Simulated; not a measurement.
Fault energy along a straight shift: fcc Pt, (110) plane

A periodic column of 9 atoms of fcc Pt, 12.6 Å high, is shifted on one (110) plane along ½⟨110⟩ by a part s of the full lattice translation (2.81 Å), which needn't be a system on which this crystal slips. Atoms relax along the normal alone. The height of the cell is held, which stores elastic energy in the column and can raise γ by a tenth or more near the midpoint. γ counts from the perfect crystal, is rounded to 10 mJ/m² and is symmetric about s = 0.5. Two Fourier terms, γ = A·sin²(πs) + B·sin²(2πs), make γ/x = (A + 4B) - 4B·x a line in x = sin²(πs), since sin²(2πs) = 4x(1 - x). Level of theory: PBE (plane waves to 420 eV, PAW). All rows share a 15×11×4 k mesh and Fermi-Dirac smearing of 0.1 eV (energies taken to zero smearing), without spin polarisation or spin-orbit coupling. Tilting the cell moves the k points along the normal.

| s | x | γ/x (J/m²) | γ (mJ/m²) |
|---|---|---|---|
| 0.10 | 0.095 | 1.16 | 110 |
| 0.16 | 0.232 | 1.03 | 240 |
| 0.22 | 0.406 | 0.94 | 380 |
| 0.28 | 0.594 | 0.84 | 500 |
| 0.34 | 0.768 | 0.76 | 580 |
| 0.50 | 1.000 | ? | ? |

Problem. Using a straight line, estimate the missing γ/x at x = 1.000 from the other rows, showing the fit.

Solution. With u = x - 0.42, the rows have u = -0.32500, -0.18800, -0.01400, 0.17400, 0.34800. Means: u -0.0010000, γ/x 0.946. About the means, the sum of products is -0.16843 and the sum of squares of u is 0.29254; the slope is their ratio. Least squares gives γ/x = 0.945 - 0.576·u. Residuals (row less fit): 0.028, -0.023, -0.013, -0.005, 0.015; standard error 0.024 (degrees of freedom: 3). The slope is -4B, so B = 0.14 J/m². At the withheld row, u = 0.58000, so γ/x = 0.945 - 0.576 × 0.58000 = 0.611 J/m². The calculation gives 0.66 J/m², 0.049 J/m² above the prediction (9.8 % of the range of γ/x in the table). The row lies outside the fitted rows, so this is an extrapolation.

A run at s = 0.41 isn't shown. The withheld row is the midpoint of the path, where γ/x = γ = A; a path off this straight line can cost less. Only series are tabulated that rise all the way to the midpoint and whose fitted rows scatter about the line by under 15 % of the table's range (standard error). Where residuals curve, a third Fourier term may be missing.

Each row is one calculation, so residuals can be the form's limits or numerical noise.
